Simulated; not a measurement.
Consider a (0001) superlattice of 4 layers of GaN and 2 of InN (both in the wurtzite type), in-plane lattice that of GaN; the cell holds Ga4N6In2.

Level of theory: PBE (plane waves to 420 eV, PAW). Scalar-relativistic, without spin–orbit coupling; PBE gaps are too small against experiment. Its k-point mesh 12×12×2, Fermi–Dirac width 0.01 eV.

Problem. Predict its period and gap.

Solution. 
```
Item                                                                                    Result
----------------------------------------------------------------------  ----------------------
period                                                                                 16.70 Å
in-plane lattice vector                                                                3.218 Å
strain of bulk InN held on this lattice, in plane and along the normal  -10.13 %, then +7.15 %
PBE gap of the superlattice over the mesh and listed points off it                     0.06 eV
```
